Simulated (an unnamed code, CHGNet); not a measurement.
For PbSe (Cmcm, No. 63, 4 atoms in the cell; start mp-1063670; high-pressure phase), the machine-learned potential CHGNet-r²SCAN (trained on r²SCAN data) gives:

- equilibrium volume per atom: 30.34 Å³/atom
- formation enthalpy: -0.666 eV/atom

**Question.** What does r²SCAN+rVV10 (unnamed code, PAW) give for the same quantities?

**Answer.** 
- equilibrium volume per atom: 28.41 Å³/atom (shrinks by 6.4 %)
- formation enthalpy: -0.634 eV/atom (moves by +0.032 eV/atom)

Changes are worked out from the printed values.

Unless a cell is named, each level is at its own relaxed cell (CHGNet-r²SCAN 30.34, r²SCAN+rVV10 28.41 Å³/atom).

Levels without +SOC leave out spin–orbit coupling, which shifts energies and cells of such heavy elements.

Caveats: the cell has another shape than the first-principles one, perhaps another minimum in the same group (CHGNet-r²SCAN); the relaxation could not lower the start's symmetry, so the cell can be a saddle point above a distorted one (CHGNet-r²SCAN, r²SCAN+rVV10). The unnamed code's density-functional and Hartree–Fock values are scalar-relativistic unless marked +SOC, with PAW data made under PBE.

A start named mp-… is a Materials Project structure, which need not be a measured phase.
